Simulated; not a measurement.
Point defects in IrO2

Start from a 12-atom supercell of IrO2 in the rutile structure (space group P4_2/mnm, No. 136) at its relaxed geometry.

```xyz
12
Lattice="4.5293 0.0000 -3.1798 0.0000 4.5293 -3.1798 0.0000 4.5293 3.1798" Properties=species:S:1:pos:R:3 pbc="T T T"
Ir     0.0000     0.0000     0.0000
Ir     0.0000     4.5293     0.0000
Ir     2.2646     6.7939    -1.5899
Ir     2.2646     2.2646    -1.5899
O      1.3970     1.3970     0.0000
O      1.3970     5.9262     0.0000
O      3.6616     5.3969    -1.5899
O      3.6616     5.3969    -4.7697
O      0.8677     3.6616     1.5899
O      0.8677     3.6616    -1.5899
O      3.1323     3.1323     0.0000
O      3.1323     3.1323    -3.1798
```

One neutral defect a cell, atoms relaxed at fixed cell.

Computed with plane-wave PAW DFT at the PBE level (unnamed code 420 eV), no spin-orbit coupling.

| case | pressure | largest displacement of a host atom from its site in the perfect cell |
|---|---|---|
| perfect supercell | 0.0 GPa | – |
| O on a Ir site (antisite) | ___ | ___ |
| Os on a Ir site, symmetric start | 0.3 GPa | 0.03 Å |
| O vacancy, symmetric start | -7.2 GPa | 0.13 Å |

What belongs in the blanks?


- O on a Ir site (antisite), pressure: 3.4 GPa
- O on a Ir site (antisite), largest displacement of a host atom from its site in the perfect cell: 0.21 Å

In so small a cell the defect repeats every few ångströms: this is an ordered compound, not a dilute defect. Defects with a symmetric start kept the site's symmetry and may sit on a saddle; the others started slightly shaken. No Hubbard U is applied, and correlation can decide whether such a compound is a metal. The final runs are not spin-polarised.
